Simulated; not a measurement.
**Response to strain in GaP**

Base system: GaP in the zinc blende structure (space group F-43m, No. 216).

```
GaP
1.0
    0.00000     2.75299     2.75299
    2.75299     0.00000     2.75299
    2.75299     2.75299     0.00000
Ga P
1 1
Direct
  0.00000   0.00000   0.00000
  0.25000   0.25000   0.25000
```

Cartesian axes are those of the cell as printed.

Strains are applied to the cell and any free atomic positions relax; under biaxial strain the out-of-plane vector relaxes too.

The values are results of an electronic-structure code, PBE, PAW, cutoff 420 eV, no SOC, not measurements.

| biaxial strain, plane normal [111], relaxed out of plane (%) | out-of-plane strain (%) |
|---|---|
| -2.5 | 1.10 |
| -2.08 | ? |
| -1.67 | 0.72 |
| -1.25 | 0.54 |
| -0.83 | 0.36 |
| -0.42 | 0.18 |
| 0 | 0.00 |

### Question
Fit ε⊥ = −νε + γε² (strains in %) to the rows shown and predict the withheld row.

### Answer
Least squares on the printed values gives ν = 0.42 (the biaxial Poisson response) and γ = 0.006 (largest residual 0.01 %); this predicts 0.91 %, and the run gives 0.91 %, in agreement.

Whether these cells are dynamically stable was not tested. The real GaP has an indirect gap at ambient pressure; PBE orders its close-lying valleys differently.
